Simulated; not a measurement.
# CsSnBr3: pressure series

The reference is CsSnBr3 in the cubic perovskite structure (space group Pm-3m, No. 221; a = 5.764 Å).

Cell and atoms are relaxed at each pressure.

All numbers come from PBEsol, without spin-orbit coupling, earlier PAW set.

Computed cases, in order: pressure −2 GPa; pressure −1 GPa; 0 GPa (base); pressure 0.9 GPa; pressure 2.1 GPa; pressure 4.5 GPa; pressure 9 GPa; pressure 15 GPa; pressure 22.5 GPa; pressure 30 GPa.

Task: Between which two neighbouring cases does the band gap open or close?

Result: Between 0 GPa (base) (0.22 eV) and pressure 0.9 GPa (zero). The whole series: pressure −2 GPa: 0.80 eV; pressure −1 GPa: 0.49 eV; 0 GPa (base): 0.22 eV; pressure 0.9 GPa: zero; pressure 2.1 GPa: zero; pressure 4.5 GPa: zero; pressure 9 GPa: zero; pressure 15 GPa: zero; pressure 22.5 GPa: zero; pressure 30 GPa: zero.

A case with no gap was solved on a k-mesh chosen for an insulator, which is coarse for it. Load acts through the strain it causes; cell and atoms are relaxed under it. Stability against distortions was not tested. Competing high-pressure phases were not computed. All final runs are without spin polarisation. Many cubic perovskites are stable only at high temperature; tilts and polar distortions were not tested. A zero or small gap of CsSnBr3 can be the functional's error rather than a property of the material.
